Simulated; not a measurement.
A constructed model of the (111)B surface of zinc-blende GaP, P-terminated, 2x2 Al adatom at H3 (bottom of the slab: 3 H on 4 bottom sites)

These are PBE (plane waves to 420 eV, PAW) values and carry that method's errors.

Set-up: 36 atoms, 12.8 Å thick at the start with caps and adatoms (thin: gaps and levels are the slab's own); mesh 3x3x1; 0.025 eV smearing; dipole correction on; 8 atoms held, the rest relaxed; start symmetry kept, larger cells not searched; no spin, no spin-orbit, no U. In PBE it is, or lies within 0.01 eV a 1x1 cell of, the lowest of the 2 structures of its composition computed so far; subsurface sites and larger cells were not tried.

```yaml
gap_of_the_slab_on_its_k_mesh: 0.39 eV
highest_filled_level_below_the_top_vacuum_level: 4.84 eV
energy_released_by_relaxation: 1.22 eV
cost: around 12 core-minutes (rough)
```
